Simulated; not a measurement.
Total energies of slabs of the (001) face of tetragonal MoSi2 (10.349 Å² a face), relaxed in the 1x1 cell at growing thickness on one mesh; they count from the potentials' own zero. For a series of one composition E(N) = N·e + 2γA once the faces are apart.

All values below come from PBE (plane waves to 420 eV, PAW).

```
slab      atoms N      E (eV)
--------  -------  ----------
6 atoms         6  -12455.315
9 atoms         9           ?
12 atoms       12  -24913.504
15 atoms       15  -31142.623
21 atoms       21  -43600.868
27 atoms       27  -56059.118
```

Fit a straight line y = a·x + b by least squares to the 5 complete rows (x: atoms N; y: E (eV)).

the means are x̄ = 16.2000000 and ȳ = -33634.28560; Σ(x − x̄)² = 262.80 and Σ(x − x̄)(y − ȳ) = -545670.563, so a = -2076.37201 and b = ȳ − a·x̄ = 2.9409. The largest residual is 0.0239. The slope estimates the bulk energy an atom (a separate bulk run gives -2076.3748 eV), and γ = b/2A = 2.28 J/m² (1 eV/Å² = 16.02 J/m²); the thickest slab against a separate bulk run gives 2.32 J/m².

What does the line predict for the withheld row, 9 atoms, and what did the calculation give?

the line gives -18684.407; the calculation gave -18684.376, a miss of 0.031, larger than any residual of the fitted rows. The fault lies with the 6-atom slab, not with this one: it is too thin for E(N) = N·e + 2γA to hold, and as the end point of the fit it tilts the line and lowers γ.
